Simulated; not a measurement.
GaN under a change: Ga → In

Take GaN in the wurtzite structure (space group P6_3mc, No. 186; a = 3.2184 Å, c = 5.2432 Å) as the base.

One thing is altered: In takes the place of Ga on all its sites, then cell and atoms are relaxed.

Computed with PBE (plane waves to 420 eV, PAW, no spin-orbit coupling). Settings: 11×11×6 k-points, 0.05 eV Fermi–Dirac smearing, for the changed cell.

The volume per atom grows by 4.307 Å³ to 16.06 Å³ and the lattice parameter a grows by 0.3622 Å (3.218 Å → 3.581 Å). The c/a ratio shrinks by 0.013 to 1.616 and the shortest interatomic distance rises by 0.216 Å (1.967 Å → 2.183 Å). The band gap becomes zero (base: 1.71 eV).

Final structure:

```yaml
crystal:
  lattice:
    - [3.58053, 0.00000, 0.00000]
    - [-1.79027, 3.10083, 0.00000]
    - [0.00000, 0.00000, 5.78777]
  atoms:
    - { symbol: In, position: [0.66667, 0.33333, 0.00197] }
    - { symbol: In, position: [0.33333, 0.66667, 0.50197] }
    - { symbol: N, position: [0.66667, 0.33333, 0.62323] }
    - { symbol: N, position: [0.33333, 0.66667, 0.12323] }
```

Whether these cells are dynamically stable was not tested. The final runs are not spin-polarised. A zero or small gap of InN can be the functional's error rather than a property of the material.

The program is a code for electronic structure.
